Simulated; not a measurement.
Levels about the gap of amorphous zirconia (Zr₄₀O₈₀) (120 atoms in a cell of 1479 Å³, 5.53 g/cm³; zone centre alone, so wide bands show as single levels with stretches between that a denser mesh fills), at the geometry that PBE relaxed, where it gives -3.9 GPa on a denser mesh. The participation number counts the atoms over which a state spreads; weights are charges in smoothed Voronoi cells. The levels come from a single point, so bond lengths are those of that geometry. Method of the levels: PBE, scalar-relativistic without spin-orbit coupling. Sampling: the zone centre alone; Fermi-Dirac width 0.02 eV; no spin polarisation. At PBE the levels at the filled edge of the gap are localised (band-tail or defect states), and the nearest spread-out levels lie 3.6 eV apart at the zone centre.

The cell was made by melting and quenching with the CHGNet potential and then relaxed with DFT. O atoms were pushed apart under 1.9 Å during the dynamics, to hinder bonds among them. The hot cell started wider than the set density and was brought back towards it in steps. It is the lowest in DFT energy of 4 quenches. It is a model cell: composition and starting density were chosen by hand, and all elements were melted together. No dispersion term was used. Its density started from a set value of 5.53 and ended at 5.53 g/cm³. The simulated quench (nominally 120 K/ps over its main leg) is rapid and tends to freeze in more defects than a deposited or slowly cooled glass has. Values belong to this one cell and scatter from quench to quench. The volume was held where the preparation left it and the shape relaxed, at a PBE pressure of -3.9 GPa (tension). Stress components on the final sampling reach 3.9 GPa.

```csv
"E - E(highest filled), eV",filling,participation number,largest on,weight O,weight Zr
-0.46,filled,32.6,"O, 3 neighbours",0.95,0.05
-0.44,filled,21.6,"O, 4 neighbours",0.95,0.05
-0.29,filled,8.4,"O, 3 neighbours",0.94,0.06
-0.25,filled,11.9,"O, 3 neighbours",0.94,0.06
-0.25,filled,12.0,"O, 3 neighbours",0.94,0.06
-0.13,filled,6.9,"O, 3 neighbours",0.94,0.06
0.00,filled,4.0,"O, 3 neighbours",0.95,0.05
3.18,empty,42.6,"Zr, 6 neighbours",0.34,0.66
3.27,empty,30.5,"Zr, 6 neighbours",0.35,0.65
3.31,empty,34.6,"Zr, 6 neighbours",0.34,0.66
3.34,empty,27.1,"Zr, 6 neighbours",0.33,0.67
3.41,empty,48.6,"Zr, 7 neighbours",0.34,0.66
3.45,empty,55.3,"Zr, 6 neighbours",0.34,0.66
3.50,empty,52.0,"Zr, 8 neighbours",0.34,0.66
```

Most localised among these is the filled level at +0.00 eV, on a O atom, which has 3 neighbours (Zr 2.06 Å, Zr 2.19 Å, Zr 2.21 Å).
